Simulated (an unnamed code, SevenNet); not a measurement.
**How well does each level of theory give the c axis length of 1T (CdI2-type) PtTe₂?**

Reference value: 5.221 Å (measured, temperature not stated, not corrected to a static lattice; as tabulated in Pelayo et al. (2023), arXiv:2312.15371).

```json
[
 {"level (code)": "SevenNet-l3i5", "value (Å)": "5.391", "difference (%)": "+3.26"},
 {"level (code)": "LDA (unnamed code)", "value (Å)": "5.094", "difference (%)": "-2.43"},
 {"level (code)": "PBE (unnamed code)", "value (Å)": "5.381", "difference (%)": "+3.06"},
 {"level (code)": "PBE+SOC (unnamed code)", "value (Å)": "5.430", "difference (%)": "+4.00"},
 {"level (code)": "PBEsol (unnamed code)", "value (Å)": "5.140", "difference (%)": "-1.55"},
 {"level (code)": "RPBE (unnamed code)", "value (Å)": "8.696", "difference (%)": "+67"},
 {"level (code)": "PBE-D3(BJ) (unnamed code)", "value (Å)": "5.093", "difference (%)": "-2.45"},
 {"level (code)": "PBEsol-D3(BJ) (unnamed code)", "value (Å)": "4.958", "difference (%)": "-5.04"},
 {"level (code)": "rVV10 (unnamed code)", "value (Å)": "5.411", "difference (%)": "+3.64"},
 {"level (code)": "HSE06 (unnamed code)", "value (Å)": "5.366", "difference (%)": "+2.78"},
 {"level (code)": "HSE06-D3(BJ) (unnamed code)", "value (Å)": "4.984", "difference (%)": "-4.54"},
 {"level (code)": "PBE0 (unnamed code)", "value (Å)": "5.464", "difference (%)": "+4.65"}
]
```

The reference's temperature isn't stated, so close values are not ranked against it. Off by more than 1.75 %, or 2.45 % on the side where a correction would as a rule narrow the miss (bounds picked here): RPBE (+67 %), PBEsol-D3(BJ) (-5.04 %), PBE0 (+4.65 %), HSE06-D3(BJ) (-4.54 %), PBE+SOC (+4.00 %), rVV10 (+3.64 %), SevenNet-l3i5 (+3.26 %), PBE (+3.06 %), HSE06 (+2.78 %), PBE-D3(BJ) (-2.45 %).

The reference isn't brought to a static lattice, while the calculations are for one, so the differences are not the levels' errors alone.  Density-functional levels without +SOC have no spin–orbit coupling. LDA: LDA has no dispersion term either, though it tends to give short spacings of layers, chains or molecules. PBE, PBE+SOC, RPBE: for a layered or molecular solid the relaxed cell lies over 5 % above the published volume, where the minimum can be shallow. PBE, PBE+SOC, PBEsol, RPBE, HSE06, PBE0: the cell comes from a level without a dispersion term, which matters for the spacing of layers, chains or molecules. HSE06-D3(BJ): exact exchange on metals is sensitive to the k mesh and can open a false gap. HSE06-D3(BJ): the run warned that the count of filled bands differs between k points. Cutoffs and k meshes differ between the levels. The unnamed code's density-functional and Hartree–Fock values are scalar-relativistic unless marked +SOC, with PAW data made under PBE.

Machine-learned potentials (SevenNet-l3i5) are trained on DFT data: a solid inside that data is no test of them.

Differences are worked out from the printed values.

The unnamed code is a quantum-chemistry and plane-wave program.
